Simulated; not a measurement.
The reference is BeS in the zinc blende structure (space group F-43m, No. 216; a = 4.876 Å). Axes: x, y, z lie along the cube axes.

It is then changed as follows: tensile biaxial strain of 1.23 % in the plane normal to [110], as in epitaxy on a mismatched substrate; the out-of-plane cell vector and the atoms relax.

All numbers come from PBE/PAW, no spin-orbit coupling, earlier PAW set.

Task: Give the band edges at the high-symmetry points of the new zone, measured from its valence-band maximum.

Result: 
| point | valence edge (eV) | conduction edge (eV) |
|---|---|---|
| Γ | 0.00 | 5.40 |
| X | -2.45 | 3.14 |
| F₂ | -2.18 | 4.32 |
| Σ₀ | -2.18 | 4.32 |
| Y₀ | -2.03 | 4.47 |
| U₀ | -2.03 | 4.47 |
| R | -1.08 | 5.20 |
| W | -3.25 | 6.29 |
| S | -0.96 | 5.32 |
| T | -2.61 | 3.09 |

The gap is 3.09 eV, indirect, Γ → T.

A biaxial case was relaxed in a doubled cell and then solved in the primitive one. No phonon test of stability was made. Labels are those of the standard path for the cell's own space group.
